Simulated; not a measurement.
**WC, response to strain**

Start from WC (space group P-6m2, No. 187; a = 2.922 Å, c = 2.846 Å; relaxed with 0.1 eV smearing). Axes: x lies along a and z along c of the hexagonal cell.

Strains are applied to the cell and any free atomic positions relax; under biaxial strain the out-of-plane vector relaxes too.

Levels (PAW): PBE (420 eV, spin-orbit coupling left out); r2SCAN (500 eV, no spin-orbit coupling); PBE+SOC (420 eV, noncollinear with spin-orbit coupling).

Pressures by level, all at the geometries relaxed with PBE:

```csv
case,PBE,r2SCAN,PBE+SOC
base,0.0 GPa,-4.2 GPa,-0.3 GPa
"biaxial strain −1.34 %, plane normal [001], relaxed out of plane",8.2 GPa,4.0 GPa,7.8 GPa
isotropic strain −4.02 %,61.6 GPa,57.5 GPa,60.9 GPa
uniaxial strain ε_xx = +2.00 %,-6.9 GPa,-11.1 GPa,-7.2 GPa
uniaxial strain ε_zz = −1.05 %,4.7 GPa,0.5 GPa,4.3 GPa
"strain tensor (xx, yy, zz, yz, xz, xy) = (+2.30, −2.96, −0.93, −0.64, −0.07, +0.21) %",7.3 GPa,3.1 GPa,6.9 GPa
```

Single points use the geometry relaxed with PBE. Their cutoffs differ, which shifts pressures a little. Differences between runs with and without spin-orbit coupling are approximate. No phonon test of stability was made. The runs without spin-orbit coupling are not spin-polarised.
